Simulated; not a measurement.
Band offsets of AgI less MgTe at a (110) junction, both in the zinc blende type (MgTe and AgI held in this type, which need not be the stable form) on the lattice of AgI, plain interfaces, from a 7/7 superlattice relaxed at PBE. Every level ran on that geometry; hybrids on coarser meshes.

Values marked by level come from PBE (plane waves to 420 eV, PAW); HSE06 (plane waves to 420 eV, PAW). Geometries and values that name no level are of the first. Scalar-relativistic, without spin–orbit coupling; with elements this heavy it can move edges by tenths of an eV. Its k-point mesh 5×4×1, Fermi–Dirac width 0.01 eV. HSE06 ran on meshes of its own (4×3×5, 4×3×4, 4×3×1); its edges and gaps are taken over the mesh and over extra points off it, mostly where PBE has its edges.

| level | valence offset (eV) | conduction offset (eV) | alignment |
|---|---|---|---|
| PBE | +0.15 | -0.63 | type I |
| HSE06 edges, PBE line-up | … | … | … |
| HSE06 | … | … | – |

Problem. What belongs in the gaps?

Solution. 
- HSE06 edges, PBE line-up, valence offset (eV): -0.07
- HSE06 edges, PBE line-up, conduction offset (eV): -0.51
- HSE06 edges, PBE line-up, alignment: type II
- HSE06, valence offset (eV): -0.09
- HSE06, conduction offset (eV): -0.52

Against the last row, PBE's valence offset differs by +0.24 eV and its conduction offset by -0.11 eV (PBE less that row).
